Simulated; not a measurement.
# ZnInGaO4: element substitutions

Base system: ZnInGaO4 (space group R3m, No. 160), an ordered model with Ga and Zn in separate layers; in the real crystal they share sites at random.

```
CELL_PARAMETERS angstrom
      1.65751     0.95696     8.58477
     -1.65751     0.95696     8.58477
      0.00000    -1.91393     8.58477
ATOMIC_POSITIONS crystal
  In 0.99705 0.99705 0.99705
  Ga 0.21287 0.21287 0.21287
  Zn 0.78131 0.78131 0.78131
  O  0.13628 0.13628 0.13628
  O  0.87884 0.87884 0.87884
  O  0.28876 0.28876 0.28876
  O  0.70489 0.70489 0.70489
```

Each row replaces one element on all its sites; cell and atoms are relaxed.

Levels (PAW, earlier PAW set): PBEsol (420 eV, scalar-relativistic without spin-orbit coupling); r2SCAN (500 eV, no spin-orbit coupling); PBEsol+SOC (420 eV, spin-orbit coupling included).

Band gaps by level, all at the geometries relaxed with PBEsol:

```csv
case,PBEsol,r2SCAN,PBEsol+SOC
base,1.17 eV,1.74 eV,1.15 eV
In → Sb,0.30 eV,0.54 eV,0.27 eV
In → Ag,zero,zero,zero
```

Single points use the geometry relaxed with PBEsol. The spin-orbit shifts are approximate. Spin-orbit coupling lowers the gap of ZnGaSbO4 only slightly. Stability against distortions was not tested. As relaxed here, ZnGaSbO4 and ZnGaAgO4 are hypothetical phases, not in the database extracts checked. No Hubbard U is applied, and correlation can decide whether ZnGaAgO4 is a metal. No run is spin-polarised, so magnetic states of ZnGaAgO4, which could open a gap, were not tried. The small gap of ZnGaSbO4 changes with the level of theory, but stays open at all three levels.
